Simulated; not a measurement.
Start from SnS in the GeS type structure (space group Pnma, No. 62; a = 11.155 Å, b = 4.000 Å, c = 4.261 Å). Axes: x, y, z lie along a, b, c of the conventional cell.

Levels (PAW, earlier PAW set): PBE-D3(BJ) (420 eV, spin-orbit coupling left out); r2SCAN (500 eV, no SOC).

Its gap is 0.70 eV with PBE-D3(BJ) and 0.86 eV with r2SCAN.

Now apply this change: biaxial strain +4.44 %, plane normal [001], relaxed out of plane (Cartesian); in-plane vectors clamped, the third vector and the atoms free.

With PBE-D3(BJ) the gap becomes 0.53 eV.

Question: If the r2SCAN correction stayed the same, what would the r2SCAN gap be, and what does the r2SCAN run give?

Answer: A rigid correction of +0.16 eV gives 0.69 eV. The r2SCAN run gives 0.72 eV, so the two effects roughly add.

Single points use the geometry relaxed with PBE-D3(BJ). Stability against distortions was not tested.
